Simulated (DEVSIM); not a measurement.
System: TiN/ZrO2/p-Ge capacitor, at 300 K.

Layer 1 from the left is ZrO2, thickness (nm) 2.50. Layer 2 from the left is Ge, thickness (nm) 10000, Na (cm⁻³) 3.3e15.

Metal gate on the left, work function 4.7 eV. Fixed charge at the semiconductor interface 0 cm⁻² (in units of +e); interface traps 2e12 cm⁻² eV⁻¹, uniform in energy, neutral level at 0.3 of the gap above the valence band.

Constants are typed, rounded textbook-type inputs, not results; the design itself was drawn at random and stands for no fabricated device. Values at 300 K.

ZrO2: gap (eV) 5.7, affinity (eV) 2.6, permittivity 25. Ge: gap (eV) 0.664, affinity (eV) 4, permittivity 16, Nc (cm⁻³) 1.04e19, Nv (cm⁻³) 6e18.

Simulated with DEVSIM: 1D Poisson equation in equilibrium, Boltzmann statistics, complete ionisation; no quantum confinement or tunnelling. Metal contacts follow the ideal Schottky-Mott rule: no Fermi-level pinning, no interface dipoles.

Task: What does the simulation give for the threshold voltage (band bending 2φF), the minimum of the low-frequency capacitance?

Result: threshold voltage (band bending 2φF) 0.50 V; minimum of the low-frequency capacitance 0.356 μF/cm².
